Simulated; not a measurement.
System: MgSe (P6₃mc, No. 186, 4 atoms in the cell; start mp-1018040; a measured phase of this formula has another space group). Method: dielectric-dependent PBEsol hybrid (PAW).

Settings: plane-wave cutoff 460 eV, 9×9×4 k mesh (along the axes of the cell as run), Fermi–Dirac smearing 0.01 eV, scalar-relativistic PAW data made under PBE.

Cell (relaxed with PBEsol):

```xyz
4
Lattice="4.2194 0.0000 0.0000 -2.1097 3.6541 0.0000 0.0000 0.0000 6.7849" Properties=species:S:1:pos:R:3 pbc="T T T"
Mg     2.1097     1.2180     3.3766
Mg     0.0000     2.4361     6.7690
Se     2.1097     1.2180     5.9526
Se     0.0000     2.4361     2.5602
```

### Question
Give the computed band gap.

### Answer

* **band gap**: 3.89 eV (on the SCF k mesh)

Note: cell and atoms aren't relaxed at this level (pressure -0.5 GPa).

Spin–orbit coupling is not included.

Static lattice: no zero-point or thermal effects.

It cost around 9 core-minutes (rough) of CPU time.

A start named mp-… is a Materials Project structure, which need not be a measured phase.

The program is an electronic-structure code.
